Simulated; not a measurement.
A stack in vacuum: 5 layers of HfS2, started at parallel, shifted by (1/3,2/3) (HfS2 octahedral (1T); facing atoms over hollows or bridges).

Calculation: PBE+D3(BJ) (plane waves to 420 eV, PAW). Spin–orbit coupling is left out; PBE gaps are too small against experiment. Its k-point mesh 9×9×1, Fermi–Dirac width 0.01 eV. A dipole correction is on.

Question: Predict its spacing and gap.

Answer: The gap between facing atomic planes is 3.02, 3.01, 3.01, 3.02 Å and the step of the vacuum level across the stack (top less bottom) is 0.00 eV. The PBE gap over the mesh and listed points off it is 0.93 eV, indirect (lowest direct gap 1.86 eV) and the valence and conduction edges under the vacuum level of the lower face is 6.31 and 5.38 eV.
